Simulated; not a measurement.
## Convergence series on a sheet of TaS₂ (3 atoms in the cell)

```
TaS2
1.0
    3.59179     0.00000     0.00000
   -1.79590     3.11058     0.00000
    0.00000     0.00000    16.92031
Ta S
1 2
Direct
  0.99065   0.98640   0.49593
  0.32501   0.66798   0.59127
  0.68434   0.34562   0.41280
```

Method of the run: PBE, PAW files (plane waves).

The starting cell was generated: these elements placed on a structure prototype, without a prior relaxation; it need not be a known phase or ordering of this composition. Its atoms were displaced at random. Spin polarisation is off; with an odd number of electrons in the cell that forces a metal, and a magnetic state may lie lower. In the base run, forces exceed 1 eV/Å.

Held fixed: basis.ecutwfc = 420 eV; kpoints.mp_grid.grid = 7 7 1; hamiltonian.xc = pbe; hamiltonian.pseudopotentials = {kind: paw} (the program's default PAW files); scf.occupations.method = cold; scf.occupations.width = 0.136 eV.

ΔF is the free energy per atom less that of the last row (28.0). The mesh has a single k-point across the sheet. Where the vacuum is small, neighbouring sheets couple and the bands disperse along that axis, so ΔF there also holds a k-mesh error and isn't a binding energy between sheets.

The series runs over vacuum between outermost atoms (Å) = 3.0; 4.0; 5.0; 6.0; 8.0; 10.0; 12.0; 13.9; 15.0; 18.0; 22.0; 28.0.

Q: From which setting on does the largest force stay within 0.02 eV/Å of the last one?

A: From vacuum between outermost atoms (Å) = 4.0 on; the one before it is off by 0.055 eV/Å. The value it settles on is 1.757 eV/Å at this level of theory and with the other settings as held.

Q: From which setting on does the energy stay within 1 meV/atom of the last one?

A: From vacuum between outermost atoms (Å) = 8.0 on; the one before it is off by 1.8 meV/atom.

| vacuum between outermost atoms (Å) | ΔF (meV/atom) | largest force (eV/Å) | plane waves | iterations |
|---|---|---|---|---|
| 3.0 | -12.5 | 1.702 | 1293 | 9 |
| 4.0 | 6.2 | 1.740 | 1523 | 9 |
| 5.0 | 4.6 | 1.746 | 1719 | 9 |
| 6.0 | 1.84 | 1.746 | 1939 | 10 |
| 8.0 | 0.02 | 1.747 | 2377 | 10 |
| 10.0 | -0.11 | 1.750 | 2779 | 10 |
| 12.0 | -0.08 | 1.752 | 3219 | 10 |
| 13.9 | -0.06 | 1.754 | 3657 | 10 |
| 15.0 | -0.05 | 1.754 | 3865 | 10 |
| 18.0 | -0.03 | 1.755 | 4535 | 10 |
| 22.0 | -0.01 | 1.757 | 5375 | 10 |
| 28.0 | 0.00 | 1.757 | 6667 | 10 |

Keys are those of the program.
